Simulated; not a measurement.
Consider the following.

```yaml
crystal:
  lattice:
    - [2.85963, 0.00000, 0.00000]
    - [0.00000, 2.85963, 0.00000]
    - [1.42982, -1.42982, 1.89924]
  atoms:
    - { symbol: Pd, position: [0.00000, 0.00000, 0.00000] }
```

No spin polarisation.

Computed with PBE/PAW, no SOC. Γ-centred 29×29×29 mesh, Fermi–Dirac width 0.1 eV.

Predict the pressure and band gap.

The pressure (mean of the normal stresses, compression positive) is -1.7 GPa and the band gap comes out as zero.

The cells carry an imposed strain or load. Stability against distortions was not tested. The final runs are not spin-polarised. The cell was made from Pd in the fcc (Cu type) structure (space group Fm-3m, No. 225) by this change: biaxial strain +2.50 %, plane normal [001], relaxed out of plane.
